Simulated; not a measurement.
Results of RPBE (plane waves, PAW) for spinel ZnAl2O4.

The input as run:

Input:
```yaml
crystal:
  lattice:
    - [0.0, 4.0656041902, 4.0656041902]
    - [4.0656041902, 0.0, 4.0656041902]
    - [4.0656041902, 4.0656041902, 0.0]
  atoms:
    - { symbol: Al, position: [0.625, 0.125, 0.625] }
    - { symbol: Al, position: [0.125, 0.625, 0.625] }
    - { symbol: Al, position: [0.625, 0.625, 0.125] }
    - { symbol: Al, position: [0.625, 0.625, 0.625] }
    - { symbol: Zn, position: [0.0, 0.0, 0.0] }
    - { symbol: Zn, position: [0.25, 0.25, 0.25] }
    - { symbol: O, position: [0.3894836063, 0.8315491812, 0.3894836063] }
    - { symbol: O, position: [0.4184508188, 0.8605163937, 0.8605163937] }
    - { symbol: O, position: [0.3894836063, 0.3894836063, 0.8315491812] }
    - { symbol: O, position: [0.8605163937, 0.4184508188, 0.8605163937] }
    - { symbol: O, position: [0.3894836063, 0.3894836063, 0.3894836063] }
    - { symbol: O, position: [0.8605163937, 0.8605163937, 0.8605163937] }
    - { symbol: O, position: [0.8315491812, 0.3894836063, 0.3894836063] }
    - { symbol: O, position: [0.8605163937, 0.8605163937, 0.4184508188] }
basis:
  ecutwfc: 520
  ecutrho_ratio: 4
  xc_grid: 2
kpoints:
  mp_grid: { grid: [8, 8, 8] }
hamiltonian:
  xc: rpbe
  dispersion: none
  pseudopotentials: { kind: paw }
scf:
  occupations: { method: fermi_dirac, width: 0.01 }
output:
  forces: true
  stress: true
  eigenvalues: true
relax:
  f_tol: 0.004
  escape_saddle: false
  max_steps: 80
```

Excerpt of the program's output:

```
WARN output.stress: scf.convergence.dr2_threshold = 1.6e-8 eV (the default of a walk held to its f_tol) is looser than the 1.4e-9 eV advised for a printed …
Relaxation: its limit of steps is 80 (relax.max_steps)
Crystal: 14 atoms, lattice volume = 134.402 Å³
Basis set: ecut = 520 eV, 3695 PW (Γ), exchange–correlation on 90×90×90 points (8 copies of the dense FFT grid, shifted against one another)
Bands: 56, of which v1, the nominal top of the filled ones, is band 42 counted from 1 (41 counted from 0)
Symmetry: 48 space group operations
Space group: Fd-3m (ITA 227), of the structure as read, at distance tolerance 5.1e-5 Å
k-points: 29 of 512
Functional: x = rpbe, c = pbe(β = 0.06672455060314922)
SCF iter   1: F=—  HF=-13380.033940 eV  |F-HF|=—  |Δ(HF+E_count)|=         —  Δρ=4.86e-3  dr2=2.32e-2
SCF iter   2: F=—  HF=-13380.031225 eV  |F-HF|=—  |Δ(HF+E_count)|=   2.72e-3  Δρ=1.73e-3  dr2=2.04e-3
  ...
SCF 1 converged in 7 iterations: F = -13380.031586 eV  dr2 = 6.94e-8
Crystal: 14 atoms, lattice volume = 134.402 Å³
Initial density: handed on by an earlier stage of this run
  ...
SCF iter   3: F=-13380.035634 eV  HF=-13380.035634 eV  |F-HF|=1.09e-9  |Δ(HF+E_count)|=   2.08e-8  Δρ=3.53e-6  dr2=1.13e-8
SCF 4 converged in 3 iterations: F = -13380.035634 eV  dr2 = 1.13e-8
relax step   4: F+E_penalty+E_count = -13380.03563427 eV  Δ(F+E_penalty+E_count) = -2.142e-8 eV  max|allowed force component| = 2.412e-5 eV/Å  Δτ_max = 0.0000 Å  (3 SCF iters, accepted)
SCF converged after 3 iterations
Free energy (F): -13380.035634 eV
Internal energy: -13380.035634 eV  (E = F + TS)
E sigma→0 (E₀):  -13380.035634 eV
Fermi energy:    9.522938 eV
--- Forces (eV/Å), atoms counted from 1 ---
  atom   1  Al     0.00000000    -0.00000000     0.00000000
  atom   2  Al     0.00000000     0.00000000     0.00000000
  atom   3  Al     0.00000000     0.00000000    -0.00000000
  atom   4  Al     0.00000000     0.00000000     0.00000000
  atom   5  Zn    -0.00000000    -0.00000000     0.00000000
  atom   6  Zn    -0.00000000     0.00000000    -0.00000000
  atom   7  O      0.00002412    -0.00002412     0.00002412
  atom   8  O      0.00002412    -0.00002412    -0.00002412
  atom   9  O      0.00002412     0.00002412    -0.00002412
  atom  10  O     -0.00002412     0.00002412    -0.00002412
  atom  11  O     -0.00002412    -0.00002412    -0.00002412
  atom  12  O      0.00002412     0.00002412     0.00002412
  atom  13  O     -0.00002412     0.00002412     0.00002412
  atom  14  O     -0.00002412    -0.00002412     0.00002412
--- Stress (GPa, compression-positive) ---
        7.822620       0.000000       0.000000
       -0.000000       7.822620      -0.000000
        0.000000       0.000000       7.822620
  P = ⅓ Tr σ = 7.8226 GPa (78.226 kbar)
```

The cell is one volume of an energy–volume scan, off the minimum.

The PAW data were made under PBE.

Computing time: roughly 70 core-seconds.
